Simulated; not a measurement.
Short convergence ladders for Pt3Ti (P4mm, 4 atoms in the cell)

```
Pt3Ti
1.0
    3.93960     0.00000     0.00000
    0.00000     3.93960     0.00000
    0.00000     0.00000     3.93960
Ti Pt
1 3
Direct
  0.00000   0.00000   0.01269
  0.00000   0.50000   0.50000
  0.50000   0.00000   0.50000
  0.50000   0.50000   0.00000
```

Base method: PBE, PAW files (plane waves).

Base settings: basis.ecutwfc = 420 eV; kpoints.mp_grid.grid = 8 8 8; hamiltonian.xc = pbe; hamiltonian.pseudopotentials = {kind: paw} (the program's default PAW files); scf.occupations.method = gaussian; scf.occupations.width = 0.1 eV.

The count of work is k-points × plane waves × bands × iterations; it is no time. Core times come from one kind of shared machine, to one figure; runs under 30 s give none.

**The width of Fermi-Dirac smearing**

In this ladder: kpoints.mp_grid.grid = 13 13 13; scf.occupations.method = fermi_dirac.

Narrow widths need finer meshes than wide ones, so the last steps can hold mesh noise.

Only quantities that move along the ladder and can be compared are tabulated; pressure and forces are left out, as mesh noise rules them at narrow widths.

```csv
scf.occupations.width,free energy less the last step's (meV/atom),energy extrapolated to zero width less the last step's (meV/atom)
1 eV,-1256.16,44.91
0.5 eV,-280.24,32.06
0.3 eV,-87.28,13.12
0.2 eV,-33.09,6.23
0.1 eV,-5.18,1.20
0.05 eV,0.00,0.00
```

Widest scf.occupations.width that holds the free energy within 2 meV/atom: not settled: the last two steps still differ by 5.2 meV/atom, over half the tolerance, so the ladder does not show it.

Widest scf.occupations.width that holds the energy extrapolated to zero width within 2 meV/atom: not settled: the last two steps still differ by 1.2 meV/atom, over half the tolerance, so the ladder does not show it.

The extrapolation to zero width removes most of the smearing's effect on the energy.

**The width of Methfessel-Paxton smearing**

In this ladder: kpoints.mp_grid.grid = 13 13 13; scf.occupations.method = methfessel_paxton.

Narrow widths need finer meshes than wide ones, so the last steps can hold mesh noise.

Only quantities that move along the ladder and can be compared are tabulated; pressure and forces are left out, as mesh noise rules them at narrow widths.

```csv
scf.occupations.width,free energy less the last step's (meV/atom)
0.5 eV,12.82
0.3 eV,4.01
0.2 eV,1.03
0.1 eV,0.04
0.05 eV,0.00
```

Widest scf.occupations.width that holds the free energy within 0.5 meV/atom of the last step, with all finer ones: 0.1 eV; the step before is off by 1.0 meV/atom.

**The mesh under tetrahedron occupations**

In this ladder: scf.occupations.method = tetrahedron; scf.occupations.width = default.

Only quantities that move along the ladder and can be compared are tabulated.

```tsv
kpoints.mp_grid.grid	free energy less the last step's (meV/atom)	largest difference of a force vector from the last step's (eV/Å)	count of work / last	core time / last (rough)
4 4 4	-0.94	0.026	0.025	–
5 5 5	0.77	0.012	0.025	–
7 7 7	2.05	0.002	0.051	–
8 8 8	0.72	0.002	0.095	–
10 10 10	-0.42	0.001	0.17	–
13 13 13	0.25	0.001	0.27	0.3
16 16 16	-0.16	0.000	0.56	0.5
20 20 20	0.00	0.000	1.0	1
```

Coarsest kpoints.mp_grid.grid that holds the free energy within 0.5 meV/atom of the last step, with all finer ones: 10 10 10, at 0.17 of the last step's count of work; the step before is off by 0.72 meV/atom.

Coarsest kpoints.mp_grid.grid that holds the forces within 0.01 eV/Å of the last step, with all finer ones: 7 7 7, at 0.051 of the last step's count of work; the step before is off by 0.012 eV/Å.

On the base run: the starting cell has typed, rounded lattice constants, without a prior relaxation at this level. Its lattice was rescaled by up to half a per cent. One atom was moved a little off its site on purpose. Spin polarisation is off. The program's pressure includes its estimate of the finite-basis (Pulay) stress.

Left out of this page: 4 runs of the series outside the window shown, repeating another row's setting, or not comparable; 1 run of the series unsound by tests on forces, stress, charge or solver warnings.

Keys are those of the program.
